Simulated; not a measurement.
Consider GaP in the zinc blende structure (space group F-43m, No. 216).

```yaml
crystal:
  lattice:
    - [0.00000, 2.75299, 2.75299]
    - [2.75299, 0.00000, 2.75299]
    - [2.75299, 2.75299, 0.00000]
  atoms:
    - { symbol: Ga, position: [0.00000, 0.00000, 0.00000] }
    - { symbol: P, position: [0.25000, 0.25000, 0.25000] }
```

Cartesian axes are those of the cell as printed.

All numbers come from PBE (plane waves to 420 eV, PAW, no spin-orbit coupling).

Before the change:

```
Quantity                            Result
---------------------  -------------------
Valence-band top at Γ  0.00, 0.00, 0.00 eV
```

It is then changed as follows: tensile biaxial strain of 1.50 % in the plane normal to [001], as in epitaxy on a mismatched substrate; the out-of-plane cell vector and the atoms relax.

**Question.** Predict the new valence-band top at Γ.

**Answer.** The valence-band top at Γ (three highest levels, from the VBM) goes from 0.00, 0.00, 0.00 eV to 0.00, -0.14, -0.14 eV.

**Question.** Estimate the effect on the out-of-plane strain.

**Answer.** The out-of-plane strain comes out as -1.26 %.

Whether these cells are dynamically stable was not tested.

The program is a first-principles code.
